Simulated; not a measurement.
Where the default PAW files enter, the runs use the earlier of the program's two default sets.

By PBEsol, the system below comes out a metal.

Crystal: Co3Si (P6_3/mmc, not sure to be the ambient phase, 8 atoms a cell, 10.7 Å³ an atom, -13 GPa at this level); planes in its conventional cell.

The numbers are results of PBEsol (plane waves, PAW), not measurements.

G/A = (e²/h) × open channels of both spins per area, as a mean over 0.1 eV about the Fermi level, without spin-orbit coupling, for the cells as given. The runs are non-magnetic (no spin polarisation); so cobalt-rich a metal may well be ferromagnetic, which would change the channels.

```
plane  area (Å²)  G/A (10¹⁵ S/m²)
-----  ---------  ---------------
(100)       19.8             0.45
(111)       40.4                …
(110)       34.2                …
```

Problem. Complete the blanks.

Solution. 
- (111), G/A (10¹⁵ S/m²): 0.74
- (110), G/A (10¹⁵ S/m²): 0.44
